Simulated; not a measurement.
System: F vacancy in RbAlF4 (P4/mbm) (charge state +1). Level of theory: PBE, PAW (plane waves to 420 eV).

Cell of 96 host sites held at the relaxed PBE lattice; the Γ point alone; Fermi-Dirac width 0.01 eV, spin-restricted; finite-size errors left in. Energies are static. The charge state is imposed; whether it is stable for some Fermi level was not computed. Forms of the defect that were not tried may lie lower. The start lies 0.081 eV above the lowest site run (PBE).

One image of a converged migration path:

```xyz
95
Lattice="10.4462 0.0000 0.0000 0.0000 10.4462 0.0000 0.0000 0.0000 12.8334" Properties=species:S:1:pos:R:3 pbc="T T T"
Rb     2.6252    -0.0250     3.3039
Rb     2.6276    -0.0271     9.5245
Rb     2.6224     5.2161     3.2088
Rb     2.6209     5.2173     9.5875
Rb     7.8446     0.0091     3.1851
Rb     7.8445     0.0090     9.6093
Rb     7.8169     5.2213     3.2728
Rb     7.8147     5.2233     9.5457
Rb    -0.0311     2.5987     3.3001
Rb    -0.0322     2.6005     9.4963
Rb     0.0001     7.8302     3.3214
Rb     0.0003     7.8310     9.5287
Rb     5.2756     2.6147     3.3064
Rb     5.2758     2.6131     9.5465
Rb     5.2325     7.8224     3.1689
Rb     5.2336     7.8210     9.6179
Al     2.7770     2.4649    -0.0147
Al     2.6242     2.6016     6.4059
Al     2.6150     7.7991    -0.0103
Al     2.6241     7.8213     6.4068
Al     7.9168     2.7403    -0.0100
Al     7.8370     2.5966     6.4083
Al     7.8421     7.9020    -0.0029
Al     7.8335     7.8266     6.4104
Al     0.0853     0.0320    -0.0140
Al     0.0039    -0.0166     6.4060
Al    -0.1974     5.3807    -0.0121
Al     0.0086     5.2159     6.4081
Al     5.3367    -0.0029    -0.0109
Al     5.2318    -0.0169     6.4066
Al     5.2328     5.2011    -0.0039
Al     5.2270     5.2181     6.4105
F      2.3492     2.7194     1.6399
F      2.6403     2.5866     8.1973
F      2.5552     7.8016     1.7603
F      2.6067     7.8327     8.1914
F      7.9007     2.6882     1.7646
F      7.8215     2.6021     8.1887
F      7.8986     7.8451     1.7710
F      7.8495     7.8245     8.1949
F      2.6225     2.6035     4.6136
F      2.3346     2.7520    11.1721
F      2.6320     7.8173     4.6215
F      2.5954     7.7785    11.0516
F      7.8397     2.5981     4.6278
F      7.9126     2.6924    11.0492
F      7.8267     7.8283     4.6271
F      7.8703     7.8673    11.0572
F      0.0028    -0.0169     4.6200
F     -0.0417     0.1725    11.0826
F      0.0078     5.2169     4.6181
F      0.0408     4.9703    11.1577
F      5.2344    -0.0262     4.6211
F      5.2983     0.0060    11.0507
F      5.2241     5.2279     4.6277
F      5.2096     5.1983    11.0533
F     -0.0117     0.1615     1.7245
F      0.0206    -0.0346     8.1914
F      0.0482     4.9790     1.6543
F      0.0043     5.2337     8.1982
F      5.2630     0.0610     1.7587
F      5.2189    -0.0004     8.1910
F      5.2280     5.1756     1.7731
F      5.2280     5.2036     8.1943
F      1.1367     3.7283     6.4193
F      1.1016     8.9215    -0.0380
F      1.1326     8.9453     6.3875
F      6.2777     3.6758    -0.0183
F      6.3536     3.7282     6.3983
F      6.3904     8.9761     0.0276
F      6.3501     8.9463     6.4247
F      4.2416     1.5083    -0.0547
F      4.1055     1.4742     6.3871
F      4.0616     6.6465     0.0185
F      4.1048     6.7013     6.4251
F      9.6750     2.1095    -0.0042
F      9.3273     1.4706     6.4199
F      9.4084     6.9146    -0.0191
F      9.3260     6.6986     6.3995
F      1.6965     0.9731    -0.0270
F      1.4902     1.1174     6.4028
F      1.4476     6.2406    -0.0164
F      1.4929     6.3387     6.4042
F      6.8838     1.1182    -0.0149
F      6.7133     1.1128     6.4032
F      6.6865     6.4041    -0.0030
F      6.7180     6.3344     6.4197
F      3.6923     4.0488    -0.0011
F      3.7440     4.0861     6.4049
F      3.7993     9.2815    -0.0082
F      3.7369     9.3146     6.4082
F      8.6589     4.4879    -0.0032
F      8.9750     4.0807     6.4144
F      8.9660     9.4581    -0.0015
F      8.9671     9.3075     6.4059
```
Cell charge +1.

### Question
Which atoms (counted from 1) feel the largest forces?

### Answer

| atom | element | Fx | Fy | Fz (eV/Å) |
|---|---|---|---|---|
| 76 | F | -0.34 | -0.87 | 0.01 |
| 92 | F | 0.26 | -0.16 | -0.01 |
| 27 | Al | 0.08 | 0.21 | 0.03 |
| 25 | Al | -0.07 | 0.16 | -0.02 |
| 21 | Al | 0.02 | -0.14 | 0.01 |
| 59 | F | 0.10 | -0.07 | -0.07 |
| 52 | F | 0.10 | -0.07 | 0.05 |
| 57 | F | 0.05 | -0.07 | 0.09 |
